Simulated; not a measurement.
Consider a 24-atom cell of (Ti,Zr)O2 started in the anatase structure, site fractions Ti 0.500, Zr 0.500, short-range order +0.50 in the first shell of the mixed sites (0 is random, a negative value favours unlike neighbours), space group C2/m at the end, an ordered arrangement that its symmetry holds. Its start:

```
CELL_PARAMETERS angstrom
      1.92689    -2.00320    -5.22593
     -7.72949     0.00000    -0.00738
      0.00000     8.01276     0.00001
ATOMIC_POSITIONS crystal
  Ti 0.97056 0.48978 0.99262
  Zr 0.00342 0.00841 0.00085
  Ti 0.97056 0.48978 0.49262
  Zr 0.00342 0.00841 0.50085
  Ti 0.52944 0.38522 0.13240
  Zr 0.49658 0.86659 0.12414
  Ti 0.52944 0.38522 0.63240
  Zr 0.49658 0.86659 0.62414
  O  0.07389 0.28637 0.01848
  O  0.08949 0.75675 0.02237
  O  0.07389 0.28637 0.51848
  O  0.08949 0.75674 0.52237
  O  0.60598 0.39861 0.90148
  O  0.59070 0.90517 0.89767
  O  0.60598 0.39861 0.40148
  O  0.59070 0.90517 0.39767
  O  0.41051 0.11826 0.60262
  O  0.42611 0.58863 0.60652
  O  0.41051 0.11826 0.10262
  O  0.42611 0.58863 0.10652
  O  0.89402 0.47639 0.22350
  O  0.90930 0.96984 0.22732
  O  0.89402 0.47639 0.72350
  O  0.90930 0.96984 0.72732
```

Values marked by level come from PBE (plane waves to 420 eV, PAW); HSE06 (plane waves to 420 eV, PAW). Geometries and values that name no level are of the first. Spin–orbit coupling is left out; the runs are not spin-polarised; PBE gaps are too small against experiment. Its k-point mesh 5×3×3, Fermi–Dirac width 0.01 eV. HSE06 ran on meshes of its own (3×2×2); its edges and gaps are taken over the mesh and over extra points off it, mostly where PBE has its edges.

Q: Predict the alloy's volume, bond lengths and gap.

A: 
```
Item                                                                                                                                                                                                                      Result
----------------------------------------------  --------------------------------------------------------------------------------------------------------------------------------------------------------------------------------
volume per atom                                                                                                                                                                                                         13.26 Å³
O–Ti bonds                                                                                                                                                                          2.015 Å on average, from 1.865 to 2.287 (24)
O–Zr bonds                                                                                                                                                                          2.087 Å on average, from 2.041 to 2.144 (24)
check of the structure type                     not passed: over a tenth of the atoms count other neighbours than the ideal type within 1.2 times their shortest bond (scaled by covalent radii), so no mixing enthalpy is given
PBE gap over the mesh and listed points off it                                                                                                                                                                           2.72 eV
HSE06 gap (3×2×2 mesh)                                                                                                                                                                                                   4.28 eV
```
